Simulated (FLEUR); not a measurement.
FLEUR is run on RbAu (Pm-3m, 2 atoms in the cell), and the run fails. The aim is a self-consistent single point with DFT, PBEsol, all-electron FLAPW (FLEUR), scalar-relativistic valence.

Cell that was meant: a = 4.1480 Å, b = 4.1480 Å, c = 4.1480 Å, α = 90.00°, β = 90.00°, γ = 90.00°.

Part of the input:

```xml
      <ldaU l_linMix="F" mixParam="0.05" spinf="1.0"/>
   </calculationSetup>
   <cell>
      <bzIntegration valenceElectrons="25.0" mode="hist" fermiSmearingEnergy="0.00367493">
         <kPointListSelection listName="default-1"/>
         <!-- k-points included here -->
         <xi:include xmlns:xi="http://www.w3.org/2001/XInclude" href="kpts.xml"> </xi:include>
```

Log, with long lists cut:

```
      Welcome to FLEUR        (www.flapw.de)
      MaX-Release 8.1          (www.max-centre.eu)
**************FLEUR-Error*****************
Error message: E-field too big or No. of e- not correct
Error occurred in subroutine: efield
Error from PE:0/1
 Last known location:
```

Question: From the messages shown, name the fault and mend the input.

Answer: The fault is an unintended net charge; here the program stops on it instead of giving results. To fix it, remove the charge. The program stopped before any SCF iteration.

The sound input it was made from differs as follows (other fixes are possible):
```diff
-      <bzIntegration valenceElectrons="25.0" mode="hist" fermiSmearingEnergy="0.00367493">
+      <bzIntegration valenceElectrons="26.0" mode="hist" fermiSmearingEnergy="0.00367493">
```

With that input, the run converged in 15 iterations: free energy E − TS -599257.2165 eV; top of the valence band (on the code's own zero) 3.87 eV; gap on the k-point mesh 0.24 eV (DFT, PBEsol, all-electron FLAPW (FLEUR), scalar-relativistic valence).

On the sound input: the starting cell comes from a database of published, mostly measured structures (it also holds non-ambient and calculated ones), without a prior relaxation at this level. Its lattice was rescaled by a random factor within 2.5 % of one. Spin-orbit coupling is off. Values depend on the basis (sphere radii, cutoffs, local orbitals), which need not be converged.

These are the values that this program gave, and no reference: the default basis lacks the next d shell.
